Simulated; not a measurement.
**Response to strain in BeTe**

Take BeTe in the zinc blende structure (space group F-43m, No. 216) as the base.

```
BeTe
1.0
    0.00000     2.83188     2.83188
    2.83188     0.00000     2.83188
    2.83188     2.83188     0.00000
Te Be
1 1
Direct
  0.75000   0.75000   0.75000
  0.00000   0.00000   0.00000
```

Cartesian axes are those of the cell as printed.

Strains are applied to the cell and any free atomic positions relax; under stress the whole cell relaxes.

Levels (PAW, earlier PAW set): PBE (420 eV, scalar-relativistic without spin-orbit coupling); PBEsol (420 eV, without spin-orbit coupling).

The base cell above is that of PBE; each level relaxes its own structures.

```tsv
case	smallest direct gap, PBE	smallest direct gap, PBEsol
isotropic strain −1.33 %	3.61 eV	3.57 eV
isotropic strain +2.63 %	3.16 eV	3.28 eV
uniaxial stress, 2 GPa tension along z	3.55 eV	3.54 eV
tensor shear ε_yz = −1.97 %	3.22 eV	3.23 eV
uniaxial stress, 8 GPa compression along x	2.96 eV	2.88 eV
```

The two levels differ by at most about 0.12 eV. They disagree on the order of tensor shear ε_yz = −1.97 % and isotropic strain +2.63 %.

With Te present, leaving out spin-orbit coupling can change the band edges. Beyond what the load breaks, stability against distortions was not tested.
